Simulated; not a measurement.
A structure of Mo 2H with hex-E stacking, 11 layers (in a parent form that need not be the stable one) off equilibrium:

```
CELL_PARAMETERS angstrom
      2.75912     0.00000     0.00000
     -1.37956     2.38947     0.00000
      0.00000     0.00000    26.89413
ATOMIC_POSITIONS crystal
  Mo 0.00000 0.00000 0.00000
  Mo 0.33333 0.66667 0.09091
  Mo 0.00000 0.00000 0.18182
  Mo 0.33333 0.66667 0.27273
  Mo 0.00000 0.00000 0.36364
  Mo 0.33333 0.66667 0.45455
  Mo 0.00000 0.00000 0.54545
  Mo 0.33333 0.66667 0.63636
  Mo 0.00000 0.00000 0.72727
  Mo 0.33333 0.66667 0.81818
  Mo 0.66667 0.33333 0.90909
```

Calculation: PBE (plane waves to 420 eV, PAW). Scalar-relativistic, without spin–orbit coupling; the runs are not spin-polarised. Its k-point mesh 27×27×4, Fermi–Dirac width 0.1 eV.

Q: What forces act on the atoms (eV/Å, in the order given), and what is the pressure?

A: 
```json
[
 {"atom": "Mo1", "Fx": "0.000", "Fy": "0.000", "Fz": "-0.077"},
 {"atom": "Mo2", "Fx": "0.000", "Fy": "0.000", "Fz": "-0.068"},
 {"atom": "Mo3", "Fx": "0.000", "Fy": "0.000", "Fz": "0.023"},
 {"atom": "Mo4", "Fx": "0.000", "Fy": "0.000", "Fz": "-0.013"},
 {"atom": "Mo5", "Fx": "0.000", "Fy": "0.000", "Fz": "-0.008"},
 {"atom": "Mo6", "Fx": "0.000", "Fy": "0.000", "Fz": "0.008"},
 {"atom": "Mo7", "Fx": "0.000", "Fy": "0.000", "Fz": "0.013"},
 {"atom": "Mo8", "Fx": "0.000", "Fy": "0.000", "Fz": "-0.023"},
 {"atom": "Mo9", "Fx": "0.000", "Fy": "0.000", "Fz": "0.068"},
 {"atom": "Mo10", "Fx": "0.000", "Fy": "0.000", "Fz": "0.077"},
 {"atom": "Mo11", "Fx": "0.000", "Fy": "0.000", "Fz": "0.000"}
]
```

Pressure: 0.03 GPa.
